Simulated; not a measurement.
## BP: B → Al

Consider BP in the zinc blende structure (space group F-43m, No. 216; a = 4.5366 Å).

Perturbation: full substitution B → Al; the structure is relaxed again.

Calculations: r2SCAN (PAW; 500 eV plane waves; no spin-orbit coupling). Γ-centred 10×10×10 mesh, Fermi–Dirac width 0.05 eV, for the changed cell.

```json
[
 {"quantity": "volume per atom", "base": "11.67 Å³", "changed": "20.56 Å³", "shift": "+8.885 Å³"},
 {"quantity": "density", "base": "2.97 g/cm³", "changed": "2.34 g/cm³", "shift": "-0.63 g/cm³"},
 {"quantity": "lattice parameter a", "base": "8.573 bohr", "changed": "10.353 bohr", "shift": "+1.780 bohr"},
 {"quantity": "shortest interatomic distance", "base": "3.712 bohr", "changed": "4.483 bohr", "shift": "+0.771 bohr"},
 {"quantity": "band gap", "base": "1.41 eV", "changed": "1.93 eV", "shift": "+0.52 eV"},
 {"quantity": "gap character", "base": "indirect, Γ → Γ–X (83 % along)", "changed": "indirect, Γ → X", "shift": "–"},
 {"quantity": "smallest direct gap", "base": "3.60 eV", "changed": "3.91 eV", "shift": "+0.31 eV"},
 {"quantity": "width of the top valence band", "base": "5.74 eV", "changed": "2.85 eV", "shift": "-2.89 eV"},
 {"quantity": "electron mass", "base": "1.3 mₑ along k, 0.22 mₑ across (off the special points)", "changed": "0.76 mₑ along k, 0.25 mₑ across (at X)", "shift": "–"},
 {"quantity": "hole mass (degenerate bands, along [100])", "base": "0.24, 0.24, 0.32 mₑ (at Γ)", "changed": "0.22, 0.54, 0.54 mₑ (at Γ)", "shift": "–"}
]
```

Cost of the whole job for the changed cell (relaxation, final SCF and bands): roughly 40 core-seconds.

Masses are band curvatures over ±0.01 Å⁻¹ around the edge. Along k means along the line from Γ to the band edge. No phonon test of stability was made.
